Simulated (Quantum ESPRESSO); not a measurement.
Sensitivity of a calculation on Mg₆Si₅ (Pm, 22 atoms in the cell) to its settings

```xyz
22
Lattice="7.0419 0.0000 0.0000 0.0000 4.1335 0.0000 -2.2513 0.0000 14.5060" Properties=species:S:1:pos:R:3 pbc="T T T"
Mg     0.7342     2.0668    13.8206
Mg     4.2066     2.0668     8.1744
Mg     1.5924     0.0000     4.2334
Mg     5.1379     2.0668    11.3916
Mg     1.6453     2.0668    10.3567
Mg     3.6529     2.0668     2.8992
Mg     5.0305     0.0000     5.8786
Mg     1.9095     0.0000     7.5793
Mg     2.7358     0.0000    12.2941
Mg     0.4838     2.0668     1.7211
Mg     4.9110     0.0000     0.7948
Mg    -1.5983     0.0000    13.8379
Si    -0.1141     2.0668     8.3237
Si     0.7115     2.0668     6.1407
Si     2.3398     0.0000     1.4545
Si     0.0855     0.0000    11.7352
Si     3.6697     0.0000     9.7995
Si     3.0712     2.0668     5.6655
Si     5.8961     0.0000     3.1780
Si    -0.8978     0.0000     9.4594
Si     3.6225     2.0668    13.8070
Si     6.2838     2.0668     4.3267
```

Base run A: PBEsol, GBRV 1.5 ultrasoft (PBESOL) pseudopotentials (Quantum ESPRESSO 7.5), self-consistent single point.

Its settings: ecutwfc = 40 Ry; ecutrho = 200 Ry; occupations = smearing; smearing = gauss; degauss = 0.0099958 Ry; potentials = {Mg: mg_pbesol_v1.4.uspp.F.UPF, Si: si_pbesol_v1.uspp.F.UPF}; K_POINTS = automatic 3 5 2 1 1 1; conv_thr = 1e-09 Ry; mixing_beta = 0.5.

The starting cell comes from a database of computed structures (which also holds hypothetical and non-ambient phases and stackings), without a prior relaxation at this level.

ΔF is the free energy per atom less that of run A. 

Run A gave: pressure (GPa) -1.01; largest force (eV/Å) 0.562; k-points 9. Its k-mesh is not converged: taking away the mesh's shift (run D) lowers the free energy by 18.3 meV/atom and the largest force to 0.188 eV/Å. The forces of run A are thus no property of the structure, and the smaller effects of smearing hold for this mesh only.

Runs:
- B: smearing: gauss → mp; degauss: 0.0099958 Ry → 0.0147 Ry
- C: conv_thr: 1e-09 Ry → 0.00073 Ry
- D: K_POINTS: automatic 3 5 2 1 1 1 → automatic 3 5 2 0 0 0
- E: degauss: 0.0099958 Ry → 0.000734986 Ry
- F: ecutrho: 200 Ry → 160 Ry
- G: ecutwfc: 40 Ry → 24 Ry; ecutrho: 200 Ry → 120 Ry
- H: nosym: default → true
- I: mixing_ndim: default → 16
- J: occupations: smearing → tetrahedra_lin; smearing: gauss → default; degauss: 0.0099958 Ry → default

Problem. What does run B change against A?

Solution. The free energy goes up by 2.1 meV/atom, the pressure stays at -1.01 GPa and the largest force goes from 0.562 to 0.578 eV/Å.

Problem. What does run C change against A?

Solution. The free energy hardly moves (within 1 meV/atom), the pressure goes from -1.01 to -0.84 GPa and the largest force moves little (0.562 to 0.556 eV/Å).

```tsv
run	ΔF (meV/atom)	pressure (GPa)	largest force (eV/Å)	k-points
A	0.00	-1.01	0.562	9
B	2.1	-1.01	0.578	9
C	0.04	-0.84	0.556	9
D	-18.3	-1.24	0.188	12
E	2.5	-1.07	0.510	9
F	0.07	-1.01	0.562	9
G	825.5	-41.84	0.561	9
H	0.00	-1.01	0.562	15
I	0.00	-1.01	0.562	9
J	5.2	-1.02	0.544	9
```
